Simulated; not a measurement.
Start of a relaxation of BeTe/ZnS zinc blende (001) superlattice Be6Zn6S5Te7 on BeTe, with like interfaces:

```
CELL_PARAMETERS angstrom
      4.00514     0.00000     0.00000
      0.00000     4.00514     0.00000
      0.00000     0.00000    32.99680
ATOMIC_POSITIONS crystal
  Be 0.00000 0.00000 0.04291
  Te 0.50000 0.00000 0.08581
  Be 0.50000 0.50000 0.12872
  Te 0.00000 0.50000 0.17163
  Be 0.00000 0.00000 0.21454
  Te 0.50000 0.00000 0.25744
  Be 0.50000 0.50000 0.30035
  Te 0.00000 0.50000 0.34326
  Be 0.00000 0.00000 0.38616
  Te 0.50000 0.00000 0.42907
  Be 0.50000 0.50000 0.47198
  Te 0.00000 0.50000 0.51488
  Zn 0.00000 0.00000 0.55644
  S  0.50000 0.00000 0.59664
  Zn 0.50000 0.50000 0.63684
  S  0.00000 0.50000 0.67704
  Zn 0.00000 0.00000 0.71724
  S  0.50000 0.00000 0.75744
  Zn 0.50000 0.50000 0.79764
  S  0.00000 0.50000 0.83784
  Zn 0.00000 0.00000 0.87804
  S  0.50000 0.00000 0.91825
  Zn 0.50000 0.50000 0.95845
  Te 0.00000 0.50000 0.00000
```

Computed with PBE (plane waves to 420 eV, PAW). Scalar-relativistic, without spin–orbit coupling. Its k-point mesh 6×6×1, Fermi–Dirac width 0.01 eV.

Held fixed: cell quantities a, b, angles; free forces relaxed under 0.02 eV/Å.

Problem. What does it relax into, and how much energy is released?

Solution. The energy falls by 0.608 eV, and the end has space group P-4m2, which the start had and the run cannot lower.

```
CELL_PARAMETERS angstrom
      4.00514     0.00000     0.00000
      0.00000     4.00514     0.00000
      0.00000     0.00000    33.30756
ATOMIC_POSITIONS crystal
  Be 0.00000 0.00000 0.04485
  Te 0.50000 0.00000 0.08749
  Be 0.50000 0.50000 0.12998
  Te 0.00000 0.50000 0.17246
  Be 0.00000 0.00000 0.21495
  Te 0.50000 0.00000 0.25744
  Be 0.50000 0.50000 0.29993
  Te 0.00000 0.50000 0.34242
  Be 0.00000 0.00000 0.38491
  Te 0.50000 0.00000 0.42739
  Be 0.50000 0.50000 0.47004
  Te 0.00000 0.50000 0.51188
  Zn 0.00000 0.00000 0.56265
  S  0.50000 0.00000 0.60176
  Zn 0.50000 0.50000 0.64081
  S  0.00000 0.50000 0.67967
  Zn 0.00000 0.00000 0.71856
  S  0.50000 0.00000 0.75744
  Zn 0.50000 0.50000 0.79633
  S  0.00000 0.50000 0.83522
  Zn 0.00000 0.00000 0.87407
  S  0.50000 0.00000 0.91313
  Zn 0.50000 0.50000 0.95224
  Te 0.00000 0.50000 0.00301
```
